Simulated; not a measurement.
A 65-atom cell of O interstitial started at a bond centre in silicon, charge 0, off equilibrium (a step of a relaxation). Computed with PBE, PAW (plane waves to 420 eV). 2×2×2 shifted k-points, no spin polarisation. The relaxation began from host sites, with small random moves. Other starts of this defect can end lower.

```
65
Lattice="10.940 0.000 0.000 0.000 10.940 0.000 0.000 0.000 10.940" Properties=species:S:1:pos:R:3 pbc="T T T"
Si    -0.229    -0.260    -0.241
Si     0.017     2.804     2.796
Si     1.635     1.581     1.622
Si     1.398     4.137     4.137
Si     2.865     0.035     2.869
Si     2.814     2.826     0.025
Si     4.199     1.397     4.199
Si     4.155     4.154     1.402
Si     0.002     0.001     5.472
Si     0.005     2.725     8.212
Si     1.369     1.368     6.839
Si     1.367     4.101     9.588
Si     2.712    -0.007     8.214
Si     2.751     2.746     5.497
Si     4.087     1.363     9.593
Si     4.113     4.110     6.862
Si    -0.003     5.474    -0.002
Si     0.002     8.229     2.708
Si     1.364     6.843     1.363
Si     1.372     9.597     4.094
Si     2.743     5.497     2.743
Si     2.705     8.229    -0.002
Si     4.109     6.856     4.109
Si     4.090     9.598     1.371
Si    -0.002     5.468     5.462
Si    -0.030     8.116     8.119
Si     1.379     6.800     6.801
Si     1.325     9.460     9.448
Si     2.731     5.470     8.218
Si     2.727     8.215     5.463
Si     4.086     6.849     9.590
Si     4.093     9.579     6.844
Si     5.469     0.003     0.004
Si     5.500     2.748     2.754
Si     6.838     1.369     1.369
Si     6.863     4.112     4.115
Si     8.208    -0.005     2.717
Si     8.207     2.727     0.003
Si     9.588     1.360     4.090
Si     9.584     4.099     1.364
Si     5.515    -0.013     5.515
Si     5.465     2.718     8.218
Si     6.851     1.367     6.851
Si     6.832     4.091     9.581
Si     8.180    -0.031     8.180
Si     8.219     2.720     5.468
Si     9.513     1.362     9.516
Si     9.585     4.090     6.834
Si     5.474     5.480    -0.004
Si     5.461     8.216     2.724
Si     6.813     6.812     1.376
Si     6.839     9.577     4.092
Si     8.218     5.471     2.730
Si     8.135     8.133    -0.026
Si     9.590     6.847     4.086
Si     9.466     9.480     1.334
Si     5.471     5.471     5.472
Si     5.450     8.196     8.200
Si     6.836     6.836     6.836
Si     6.811     9.560     9.566
Si     8.193     5.441     8.192
Si     8.198     8.195     5.447
Si     9.554     6.806     9.554
Si     9.562     9.556     6.811
O      0.827     0.514     0.723
```

**Question.** Which atoms (counted from 1) feel the largest forces, and how much energy is still released from this step to the end of the relaxation?

**Answer.** 
| atom | Fx | Fy | Fz | size (eV/Å) |
|---|---|---|---|---|
| O65 | -0.15 | -0.34 | -0.20 | 0.42 |
| Si3 | 0.09 | 0.29 | 0.12 | 0.33 |
| Si47 | -0.05 | -0.07 | -0.06 | 0.11 |
From this step to the end, relaxation lowers the energy by a further 0.014 eV; the whole relaxation from the start releases 1.33 eV.
